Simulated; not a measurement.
H on the 1x1 (100) surface of rock-salt TiC (cut with top plane C + Ti), one in a 1x1 cell, energies for each (9.4 Å²). Energies are against ½ H2(g), without zero-point or thermal terms; each row is named by its start.

Host crystal: rock-salt TiC, a metal or without a clear band gap (PBE).

The numbers are results of PBE (plane waves to 420 eV, PAW), not measurements.

Slab: 9 atoms with the H (4 Ti, 4 C, 1 H), 6.6 Å thick at the start under the adsorbate (thin: gaps and levels are the slab's own); k 10x10x1, smearing 0.1 eV, dipole-corrected; 4 atoms held, the rest relaxed; each run with such symmetry as its start has; no spin, no spin-orbit, no U, no dispersion correction.

A negative adsorption energy means that the adsorbate is more stable on the surface than in its reference. Starts that drift may end in the same place. Heights count from the host atoms within 0.3 Å of the top one.

```tsv
starting site	E_ads (eV)	height (Å)	nearest host atom (Å)	bonded to	Δ work function (eV)	lateral drift (Å)
top C	-0.14	1.27	C 1.13	C	-2.38	0.0
top Ti	1.78	1.78	Ti 1.80	Ti	2.68	0.0
hollow C-C-Ti-Ti	0.74	1.08	C 1.83	2 Ti	-0.25	0.0
bridge C-Ti (span 2.2 Å)	-0.14	1.23	C 1.13	C	-2.25	0.8
```
